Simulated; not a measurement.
**Ag2O: response to strain**

The parent structure is Ag2O (space group Pn-3m, No. 224).

```
Ag2O
1.0
    4.70672     0.00000     0.00000
    0.00000     4.70672     0.00000
    0.00000     0.00000     4.70672
Ag O
4 2
Direct
  0.75000   0.25000   0.75000
  0.25000   0.75000   0.75000
  0.75000   0.75000   0.25000
  0.25000   0.25000   0.25000
  0.00000   0.00000   0.00000
  0.50000   0.50000   0.50000
```

Cartesian axes are those of the cell as printed.

Strains are applied to the cell and any free atomic positions relax.

All numbers come from PBEsol/PAW, no SOC.

Notes on the quantities. energy relative to the base: free energy F.

| variant | largest internal atomic displacement | volume per atom | energy relative to the base |
|---|---|---|---|
| base | – | 17.38 Å³ | 0 meV/atom |
| tensor shear ε_xy = +0.33 % | – | 17.38 Å³ | 0.0 meV/atom |
| tensor shear ε_xy = +0.67 % | 0.015 Å | 17.38 Å³ | 0.0 meV/atom |
| tensor shear ε_xy = +1.00 % | 0.022 Å | 17.38 Å³ | 0.0 meV/atom |
| tensor shear ε_xy = +1.67 % | 0.037 Å | 17.37 Å³ | -0.1 meV/atom |
| tensor shear ε_xy = +2.00 % | 0.044 Å | 17.37 Å³ | -0.2 meV/atom |
| tensor shear ε_xy = +1.33 % | (withheld) | 17.38 Å³ | -0.1 meV/atom |

### Question
Complete the table.

### Answer

- tensor shear ε_xy = +1.33 %, largest internal atomic displacement: 0.030 Å

The energy falls slightly under this shear, so at this level the cubic cell is held by its symmetry and is not a minimum. PBEsol also closes the gap of the cubic cell, though real Ag2O is a semiconductor. The final runs are not spin-polarised.
